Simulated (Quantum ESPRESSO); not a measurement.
Worked example: self-consistent single point of the (001) slab of CdS (cut from a parent of space group no. 186; 4 atoms in the cell) in Quantum ESPRESSO.

Level of theory: PBE, GBRV 1.5 ultrasoft (PBE) pseudopotentials (plane waves; Quantum ESPRESSO).

```yaml
crystal:
  lattice:
    - [4.16884, 0.00000, 0.00000]
    - [-2.08442, 3.61032, 0.00000]
    - [0.00000, 0.00000, 21.94280]
  atoms:
    - { symbol: Cd, position: [0.66668, 0.34364, 0.36011] }
    - { symbol: Cd, position: [0.31565, 0.65517, 0.52271] }
    - { symbol: S, position: [0.68527, 0.34151, 0.48014] }
    - { symbol: S, position: [0.33239, 0.65968, 0.63704] }
```

Reference input (self-consistent single point, DFT, PBE, plane waves, GBRV 1.5 ultrasoft (PBE) pseudopotentials): ecutwfc = 40 Ry; ecutrho = 200 Ry; occupations = smearing; smearing = cold; degauss = 0.0073499 Ry; mixing_mode = local-TF; potentials = {Cd: cd_pbe_v1.uspp.F.UPF, S: s_pbe_v1.4.uspp.F.UPF}; K_POINTS = automatic 5 5 1 0 0 0; conv_thr = 1e-11 Ry; mixing_beta = 0.4. This run's input differs from it in these lines:

```diff
@@ -14,3 +14,3 @@
     ecutwfc = 40
-    ecutrho = 200
+    ecutrho = 80
     occupations = 'smearing'
```

The program printed (abridged):

```
     Self-consistent Calculation

     iteration #  1     ecut=    40.00 Ry     beta= 0.40

     negative rho (up, down):  1.146E-01 0.000E+00

     total energy              =    -277.53582581 Ry
     estimated scf accuracy    <       5.55117195 Ry

     iteration #  2     ecut=    40.00 Ry     beta= 0.40

     negative rho (up, down):  1.252E-01 0.000E+00

     total energy              =    -277.54725955 Ry
     estimated scf accuracy    <       1.09372945 Ry

     iteration #  3     ecut=    40.00 Ry     beta= 0.40

     negative rho (up, down):  1.228E-01 0.000E+00

     total energy              =    -277.58043997 Ry
     estimated scf accuracy    <       0.09087765 Ry

   [... 22 blocks of this kind left out ...]

     iteration # 26     ecut=    40.00 Ry     beta= 0.40

     negative rho (up, down):  9.705E-02 0.000E+00

     total energy              =    -277.56966534 Ry
     estimated scf accuracy    <          1.0E-11 Ry

     iteration # 27     ecut=    40.00 Ry     beta= 0.40

     negative rho (up, down):  9.705E-02 0.000E+00
     End of self-consistent calculation

     the Fermi energy is    -2.4141 ev

!    total energy              =    -277.56966534 Ry
     estimated scf accuracy    <          1.4E-12 Ry
     smearing contrib. (-TS)   =      -0.00040257 Ry
     internal energy E=F+TS    =    -277.56926277 Ry

     convergence has been achieved in  27 iterations

     negative rho (up, down):  9.705E-02 0.000E+00

     Forces acting on atoms (cartesian axes, Ry/au):

     atom    1 type  1   force =     0.00104139    0.00417324    0.01092976
     atom    2 type  1   force =     0.01893222    0.00883940    0.02133985
     atom    3 type  2   force =    -0.02086811   -0.01252277   -0.01809342
     atom    4 type  2   force =     0.00089450   -0.00048987   -0.01417620

     Total force =     0.046385     Total SCF correction =     0.000002

     negative rho (up, down):  9.705E-02 0.000E+00
          total   stress  (Ry/bohr**3)                   (kbar)     P=       11.40
   0.00009661   0.00001984   0.00001554           14.21        2.92        2.29
   0.00001984   0.00007105   0.00001205            2.92       10.45        1.77
   0.00001554   0.00001205   0.00006485            2.29        1.77        9.54

   JOB DONE.
```

The run converged in 27 iterations. Against the reference run the free energy drops by 162 meV/atom and the largest force goes from 0.874 to 0.780 eV/Å. These shifts are numerical artefacts of too low a density cutoff, not a better energy: ecutrho is here only twice ecutwfc, and Quantum ESPRESSO warns when it is below four times ecutwfc.

The starting cell comes from a database of computed structures (which also holds hypothetical and non-ambient phases and stackings), without a prior relaxation at this level. The slab is cut from that crystal, and its faces are unrelaxed. Its atoms were displaced at random. Spin polarisation is off, though cut faces can carry moments; the slab shows no gap. The two faces of this cut differ, and no dipole correction was used.

Cost on one core of a shared machine: roughly 2 min.
